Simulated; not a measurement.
**BaCuTeF, carrier doping**

Start from BaCuTeF (space group P4/nmm, No. 129; a = 4.3600 Å, c = 9.2714 Å; relaxed with PBEsol from a computed database's structure, its experimental status unchecked).

Carriers are added at fixed cell with a uniform background; the Fermi–Dirac width is that of 300 K.

Calculations: plane-wave PAW DFT at the PBEsol level (unnamed code 420 eV), spin-orbit coupling left out.

Notes on the quantities. Fermi level from band edge: Fermi level relative to the doped band's edge (positive inside the band; to 0.05 eV).

| change | Fermi level from band edge | largest internal atomic displacement | gap between the host's bands |
|---|---|---|---|
| undoped | – | – | 0.85 eV |
| electrons 5.0×10^21 cm⁻³ | +1.30 eV | 0.106 Å | 0.66 eV |
| electrons 7.0×10^21 cm⁻³ | +1.40 eV | 0.132 Å | 0.65 eV |
| electrons 1.0×10^22 cm⁻³ | +1.45 eV | 0.157 Å | 0.71 eV |
| holes 5.0×10^21 cm⁻³ | +0.50 eV | 0.070 Å | 0.96 eV |
| holes 7.0×10^21 cm⁻³ | +0.55 eV | 0.110 Å | 0.94 eV |
| holes 1.0×10^22 cm⁻³ | +0.70 eV | 0.152 Å | 0.95 eV |

Carriers are added with a uniform compensating background; total energy and stress of such cells depend on the potential's zero and are not compared; many-body gap narrowing is missing at this level. Spin-orbit coupling, missing from the scalar runs, can matter with Te. No phonon test of stability was made. No Hubbard U is applied. All final runs are without spin polarisation.
